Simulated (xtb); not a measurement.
xtb 6.7.1, GFN1-xTB: Mo(NtBu)2(NMe2)(OSiH3) (C[N](C)[Mo](=[N]C(C)(C)C)(=[N]C(C)(C)C)[O][SiH3]), 43 atoms. The geometry is a generated start, not checked to be a minimum at this level.

```json
{
  "method": "GFN1-xTB",
  "--acc": "1 (default)",
  "--etemp (K)": "300 (default)",
  "detailed input (--input)": "none: ANC optimiser, Lindh (1995) Hessian, microcycle=20, maxdispl=1.0, hlow=0.01 (default)",
  "basis_functions": "130",
  "valence_electrons": "98"
}
```

Charge 0 and multiplicity 1 are set for this test and not shown to be the ground state.

The structure is relaxed from this start with --opt LEVEL for the levels crude, sloppy, loose, lax, normal, tight, vtight, extreme, once each. Up to the end of the extreme run atoms move by at most 1.1 Å along an axis.

Q: What is the loosest level that ends within 5 meV of the extreme run, and how many cycles does it take?

A: tight: 73 cycles against 122, ending 0.75 meV above.

```json
[
 {"level": "crude", "cycles": "3", "energy above the extreme run (meV)": "46", "gradient norm (eV/Å)": "0.20"},
 {"level": "sloppy", "cycles": "10", "energy above the extreme run (meV)": "17", "gradient norm (eV/Å)": "0.16"},
 {"level": "loose", "cycles": "14", "energy above the extreme run (meV)": "12", "gradient norm (eV/Å)": "0.11"},
 {"level": "lax", "cycles": "15", "energy above the extreme run (meV)": "12", "gradient norm (eV/Å)": "0.077"},
 {"level": "normal", "cycles": "28", "energy above the extreme run (meV)": "6.6", "gradient norm (eV/Å)": "0.030"},
 {"level": "tight", "cycles": "73", "energy above the extreme run (meV)": "0.75", "gradient norm (eV/Å)": "0.0066"},
 {"level": "vtight", "cycles": "108", "energy above the extreme run (meV)": "0.094", "gradient norm (eV/Å)": "0.0057"},
 {"level": "extreme", "cycles": "122", "energy above the extreme run (meV)": "—", "gradient norm (eV/Å)": "0.0019"}
]
```
